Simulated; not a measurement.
A geometry from early in the relaxation of a constructed model of the (100) surface of rock-salt TiN, a layer of Co, one atom over each Ti (bottom of the slab: a bare face, its two planes held).

Host crystal: rock-salt TiN, a metal or without a clear band gap (PBE).

```xyz
13
Lattice="3.0030 0.0000 0.0000 0.0000 3.0030 0.0000 0.0000 0.0000 30.0000" Properties=species:S:1:pos:R:3 pbc="T T T"
N      0.0000     0.0000     8.2014
Ti     1.5015     1.5015     8.2014
N      1.5015     1.5015    10.3248
Ti     0.0000     0.0000    10.3248
N      0.0000     0.0000    12.4636
Ti     1.5015     1.5015    12.4522
N      1.5015     1.5015    14.5651
Ti     0.0000     0.0000    14.6051
N      0.0000     0.0000    16.7540
Ti     1.5015     1.5015    16.7001
N      1.5015     1.5015    18.8077
Ti     0.0000     0.0000    18.8555
Co     0.0000     0.0000    21.4079
```

Set-up: 13 atoms, 13.6 Å thick at the start; mesh 12x12x1; 0.1 eV smearing; dipole correction on; one frame; start symmetry kept, larger cells not searched; spin-polarised, no spin-orbit, no U.

Task: Which of the free atoms feel forces over three tenths of the largest in PBE, and what are they? Held atoms (counted from 1): 1, 2, 3, 4.

Result: 

| atom | Fx (eV/Å) | Fy | Fz |
|---|---|---|---|
| Ti12 | 0.00 | 0.00 | 0.30 |
| N9 | 0.00 | 0.00 | -0.22 |
| N11 | 0.00 | 0.00 | -0.19 |
| Ti10 | 0.00 | 0.00 | 0.13 |
| Ti6 | 0.00 | 0.00 | 0.10 |
